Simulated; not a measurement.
System: ZrAl3 (I4/mmm, No. 139). Method: PBE-D3(BJ) (plane waves, PAW).

Numerical settings: plane-wave cutoff 520 eV, scalar-relativistic PAW data made under PBE.

Computed at the level's own relaxed cell.

Task: Estimate the volume per atom, lattice constant a and lattice parameter c that the calculation returns.

Result: 
* **volume per atom**: 16.83 Å³/atom
* **lattice constant a**: 3.969 Å
* **lattice parameter c**: 17.090 Å

Note: the bulk modulus comes from volumes at which shape and atoms were relaxed.

The computed numbers hold no vibrational or temperature effects.

Cost on a shared machine: around 80 core-minutes (rough).

The program is a quantum-chemistry and plane-wave code.
